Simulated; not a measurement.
Start from Mo in the simple cubic structure (space group Pm-3m, No. 221; a = 2.5719 Å; a hypothetical phase, not in the database extracts checked; relaxed with 0.1 eV smearing). Axes: x, y, z lie along the cube axes.

Calculations: unnamed code, PBEsol, PAW, cutoff 420 eV, no spin-orbit coupling.

For the base:

| Property | Result |
|---|---|
| Shortest interatomic distance | 2.572 Å |

Modification: uniaxial strain ε_xx = −4.97 %, all other strain components held at zero; the atoms relax in the strained cell.

Task: Predict the new stress and the energy relative to the base.

Result: The stress (xx, yy, zz, yz, xz, xy; compression positive) comes out as (26.6, 5.7, 5.7, 0.0, 0.0, 0.0) GPa; the energy increases by 66 meV/atom.

No phonon test of stability was made. The final runs are not spin-polarised.
